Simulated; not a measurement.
We look at the formation energy of Au2S (Pn-3m) from the elements. Reaction: S (Fddd) + 2 Au (fcc) → Au2S (Pn-3m). The sign is products less reactants. The value is per atom of the solid.

Au2S (Pn-3m), 6 atoms in the cell; this is a structure built by hand that this text hasn't matched to a measured one, k-point mesh 8×8×8 on the run's own vectors.
```
Au2S
1.0
    5.26509     0.00000     0.00000
    0.00000     5.26509     0.00000
    0.00000     0.00000     5.26509
Au S
4 2
Direct
  0.25000   0.25000   0.75000
  0.25000   0.75000   0.25000
  0.75000   0.75000   0.75000
  0.75000   0.25000   0.25000
  0.00000   0.00000   0.00000
  0.50000   0.50000   0.50000
```

S (Fddd), 32 atoms in the cell, k-point mesh 4×4×4 on the run's own vectors. Conventional cell: a = 10.321 Å, b = 12.692 Å, c = 24.375 Å, α = 90.00°, β = 90.00°, γ = 90.00°.

Au (fcc, Fm-3m), 1 atom in the cell, k-point mesh 26×26×26 on the run's own vectors. Conventional cell: a = b = c = 4.103 Å, α = β = γ = 90.00°.

Computed with an electronic-structure code (plane waves, PAW), the program's default PAW set, cutoff 500 eV. The structures are at rest with PBE+D3(BJ); other levels are single points on them. Neutral cells; Fermi-Dirac smearing of at most 0.10 eV in the solids, energies taken to zero width. The lattices are those relaxed with PBE+D3(BJ), so at other levels the solids can be strained. Larger cells are relaxed from a start prepared with the learned potential CHGNet, on a coarser mesh till forces fall under 0.03 eV/Å, which some starts already meet. No zero-point or thermal terms. Cells are local rest points, mostly with their start's symmetry. The runs are scalar-relativistic, without spin-orbit coupling.

**Question.** What value does r2SCAN+D4 give?

**Answer.** -0.07 eV/atom, for S (Fddd) + 2 Au (fcc) → Au2S (Pn-3m).

The program is an electronic-structure code.
